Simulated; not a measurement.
The reference is Mo in the bcc (W type) structure (space group Im-3m, No. 229; relaxed with 0.1 eV smearing).

```
CELL_PARAMETERS angstrom
     -1.58057     1.58057     1.58057
      1.58057    -1.58057     1.58057
      1.58057     1.58057    -1.58057
ATOMIC_POSITIONS crystal
  Mo 0.00000 0.00000 0.00000
```

Cartesian axes are those of the cell as printed.

Level of theory: Kohn–Sham DFT with the PBE functional, run with PAW and 420 eV plane waves, no SOC.

It is then changed as follows: uniaxial strain ε_zz = +1.50 %, all other strain components held at zero, atoms relaxed at fixed cell.

Problem. How does this affect the stress and energy relative to the base?

Solution. The stress (xx, yy, zz, yz, xz, xy; compression positive) is (-2.3, -2.3, -6.5, 0.0, 0.0, 0.0) GPa; the energy rises by 4.9 meV/atom.

Stability against distortions was not tested. The final runs are not spin-polarised.
